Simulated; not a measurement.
# What tensor shear ε_xy = +0.27 % does to Co

The parent structure is Co in the hcp (Mg type) structure (space group P6_3/mmc, No. 194; a = 2.456 Å, c = 3.972 Å; ferromagnetic; relaxed with 0.1 eV smearing). Axes: x lies along a and z along c of the hexagonal cell.

It is then changed as follows: tensor shear ε_xy = +0.27 % (engineering shear γ = 0.0054), atoms relaxed at fixed cell.

Level of theory: PBEsol (PAW; 420 eV plane waves; no spin-orbit coupling), earlier PAW set. Settings: 27×27×15 k-points, 0.1 eV Fermi–Dirac smearing.

Volume per atom: 10.37 Å³ (base 10.37 Å³)
Space group: P2_1/m (No. 11) (base P6_3/mmc (No. 194))
Shortest interatomic distance: 2.439 Å (base 2.440 Å)
Energy relative to the base (free energy F): +0.1 meV/atom
Band gap: zero (base zero)
Magnetic state: ferromagnetic (base ferromagnetic)
Largest site moment: 1.63 μB (base 1.63 μB)
Stress (xx, yy, zz, yz, xz, xy; compression positive): (0.0, 0.0, 0.0, 0.0, 0.0, -0.6) GPa

Real hcp cobalt is ferromagnetic too; no other magnetic order was tried. Only the sheared cell carries an imposed strain. Stability against distortions was not tested.
